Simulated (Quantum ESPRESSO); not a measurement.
A self-consistent single point of Cr2As (P4/nmm, 6 atoms in the cell) with Quantum ESPRESSO.

Computed with PBEsol, SSSP 1.1.2 efficiency (PBE) pseudopotentials (plane waves; Quantum ESPRESSO).

```
CELL_PARAMETERS angstrom
      3.56075     0.00000     0.00000
      0.00000     3.56075     0.00000
      0.00000     0.00000     6.32562
ATOMIC_POSITIONS crystal
  Cr 0.00000 0.50000 0.66659
  Cr 0.50000 0.00000 0.33341
  Cr 0.50000 0.50000 0.00000
  Cr 0.00000 0.00000 0.00000
  As 0.00000 0.50000 0.28067
  As 0.50000 0.00000 0.71933
```
Moments meant for the start (each program seeds them in its own way; μB, in the order of the atoms Cr Cr Cr Cr As As): 3.0 3.0 3.0 3.0 0.0 0.0.

Reference input (self-consistent single point, DFT, PBEsol, plane waves, SSSP 1.1.2 efficiency (PBE) pseudopotentials): ecutwfc = 50 Ry; ecutrho = 400 Ry; occupations = smearing; smearing = cold; degauss = 0.0099958 Ry; nspin = 2; input_dft = pbesol; potentials = {Cr: cr_pbe_v1.5.uspp.F.UPF, As: As.pbe-n-rrkjus_psl.0.2.UPF}; K_POINTS = automatic 5 5 3 0 0 0; conv_thr = 1e-10 Ry; mixing_beta = 0.3. This run's input differs from it in these lines:

```diff
@@ -18,3 +18,3 @@
    smearing = 'cold',
-   degauss = 0.0099958,
+   degauss = 0.002205,
    nspin = 2,
@@ -38,3 +38,3 @@
 K_POINTS automatic
-5 5 3  0 0 0
+4 4 3  0 0 0
```

The program printed (abridged):

```
     Self-consistent Calculation

     iteration #  1     ecut=    50.00 Ry     beta= 0.30

     negative rho (up, down):  2.648E-03 2.666E-03

     total energy              =    -735.26824641 Ry
     estimated scf accuracy    <       9.00195411 Ry

     total magnetization       =     4.60 Bohr mag/cell
     absolute magnetization    =     4.89 Bohr mag/cell

     iteration #  2     ecut=    50.00 Ry     beta= 0.30

     negative rho (up, down):  2.271E-03 2.752E-03

     total energy              =    -733.69222211 Ry
     estimated scf accuracy    <      33.14594645 Ry

     total magnetization       =     2.65 Bohr mag/cell
   [... lines left out ...]

     negative rho (up, down):  8.305E-04 3.477E-03

     total energy              =    -737.29550550 Ry
     estimated scf accuracy    <       0.00747377 Ry

     total magnetization       =     4.03 Bohr mag/cell
     absolute magnetization    =     4.35 Bohr mag/cell

     iteration #100     ecut=    50.00 Ry     beta= 0.30

     negative rho (up, down):  6.772E-04 3.917E-03

     total energy              =    -737.29294505 Ry
     estimated scf accuracy    <       0.00249888 Ry

     total magnetization       =     3.13 Bohr mag/cell
     absolute magnetization    =     3.44 Bohr mag/cell
     End of self-consistent calculation

     convergence NOT achieved after 100 iterations: stopping

   JOB DONE.
```

The run ended unconverged after 100 iterations. 

The starting cell comes from a database of computed structures (which also holds hypothetical and non-ambient phases and stackings), without a prior relaxation at this level.

Cost on one core of a shared machine: roughly 10 min.
